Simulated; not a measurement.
Amorphous silicon (Si80)

It comes from a melt-quench run on a machine-learned potential (CHGNet), relaxed afterwards by DFT. The hot cell started wider than the set density and was brought back towards it in steps. It is the lowest in DFT energy of 4 quenches. It is a model cell: composition and starting density were chosen by hand, and all elements were melted together. No dispersion term was used.

The numbers are results of PBE, scalar-relativistic without spin-orbit coupling (plane waves to 420 eV, PAW), not measurements. Geometry, pressure, stress and energy are those of the PBE run. Its sampling: a 2×2×2 Γ-centred mesh; Fermi-Dirac width 0.05 eV; no spin polarisation. The levels at the Fermi energy are partly filled. A closed spacing in one fast-quenched cell at PBE doesn't show the material to be a metal.

```json
{
 "number_of_atoms_in_the_cell": "80",
 "Density (volume relaxed, without dispersion)": "2.31 g/cm^3",
 "volume_per_atom": "20.21 Å³",
 "Pressure on a 2×2×2 Γ-centred mesh": "0.01 GPa",
 "Largest force and stress component on that mesh (the relaxation ran on one k-point at (1/4, 1/4, 1/4))": "0.25 eV/Å and 0.2 GPa",
 "Energy relative to silicon (lowest mix at this level among the phases computed, not always the ambient ones)": "0.262 eV/atom",
 "Gap on a 2×2×2 Γ-centred mesh (PBE)": "within the smearing (under twice its width)"
}
```

Neighbours within Si-Si 2.70 Å count as bonded.

```json
{
  "Mean coordination of Si": "4.08 (74 with 4, 6 with 5)",
  "Mean Si-Si bond": "2.397 Å (spread 0.064 Å, 163 counted)",
  "Bond angle at Si": "mean 107.2°, spread 16.3°"
}
```

Its density started from a set value of 2.35 g/cm³. The quench (nominally 58 K/ps over its main leg) was far faster than any real one, so the model tends to hold more defects than a real film. A cell of this size samples the disorder only roughly. Volume and shape were free in the relaxation. On a 2×2×2 Γ-centred mesh force components of up to 0.25 eV/Å stay, since the relaxation ran on one k-point at (1/4, 1/4, 1/4).
